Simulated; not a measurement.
**Energy of AlN (space group No. 123) less that of wurtzite AlN, by level of theory**

The No. 123 phase is hypothetical: flat square sheets of AlN, stacked with like atoms above each other. Their relaxed spacing is 5.1 Å in PBE, 4.2 Å in PBEsol and 3.8 Å in PBE-D3(BJ). No measured value is used here.

```
level (code)         value (meV/atom)
-------------------  ----------------
PBE                      ___
PBEsol                   752
PBE-D3(BJ)               804
```

Q: Some entries are withheld; supply them.

A: 
- PBE, value (meV/atom): 714

Each level is taken at its own relaxed cell. The program's density-functional and Hartree–Fock values are scalar-relativistic unless marked +SOC, with PAW data made under PBE.
